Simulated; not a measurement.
**MoN, pressure series**

Start from MoN (space group P6_3mc, No. 186; a = 5.685 Å, c = 5.617 Å).

Cell and atoms are relaxed at each pressure.

Calculations: plane-wave PAW DFT at the PBEsol level (unnamed code 420 eV), no spin-orbit coupling.

Notes on the quantities. enthalpy: H = E + PV relative to the base's energy.

```tsv
variant	enthalpy	lattice parameter a
base	–	5.685 Å
pressure −2 GPa	-0.12 eV/atom	5.698 Å
pressure −1 GPa	-0.06 eV/atom	5.691 Å
pressure 0.3 GPa	+0.02 eV/atom	5.684 Å
pressure 0.7 GPa	+0.04 eV/atom	5.681 Å
pressure 1.5 GPa	+0.09 eV/atom	5.676 Å
pressure 3 GPa	+0.18 eV/atom	5.667 Å
pressure 5 GPa	+0.30 eV/atom	5.655 Å
pressure 7.5 GPa	+0.46 eV/atom	(withheld)
pressure 10 GPa	+0.61 eV/atom	5.627 Å
```

Question: Some entries are withheld; estimate them.

Answer: 
- pressure 7.5 GPa, lattice parameter a: 5.641 Å

Load acts through the strain it causes; cell and atoms are relaxed under it. Whether these cells are dynamically stable was not tested. Competing high-pressure phases were not computed. The final runs are not spin-polarised.
